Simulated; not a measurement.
```
CELL_PARAMETERS angstrom
      3.38920     0.00000     0.00000
     -1.69460     2.93514     0.00000
      0.00000     0.00000    25.12602
ATOMIC_POSITIONS crystal
  B  0.00000 0.00000 0.00008
  As 0.00000 0.00000 0.08358
  B  0.66667 0.33333 0.11147
  As 0.66667 0.33333 0.19415
  B  0.33333 0.66667 0.22191
  As 0.33333 0.66667 0.30547
  B  0.66667 0.33333 0.33342
  As 0.66667 0.33333 0.41691
  B  0.33333 0.66667 0.44480
  As 0.33333 0.66667 0.52749
  B  0.00000 0.00000 0.55524
  As 0.00000 0.00000 0.63881
  B  0.33333 0.66667 0.66675
  As 0.33333 0.66667 0.75025
  B  0.00000 0.00000 0.77813
  As 0.00000 0.00000 0.86082
  B  0.66667 0.33333 0.88858
  As 0.66667 0.33333 0.97214
```

Level of theory: PBE (plane waves to 420 eV, PAW). Scalar-relativistic, without spin–orbit coupling; PBE gaps are too small against experiment. Its k-point mesh 9×9×2, Fermi–Dirac width 0.01 eV.

### Question
Which polytype is this, and how does it compare with the cubic form?

### Answer
BAs 9R (hch), stacking ACBCBABAC, hexagonality 67 %, space group R3m (a stacking that need not occur in nature); +4.7 meV/atom against 3C, layer spacing over a = 0.8237 (ideal 0.8165), PBE gap 1.21 eV.
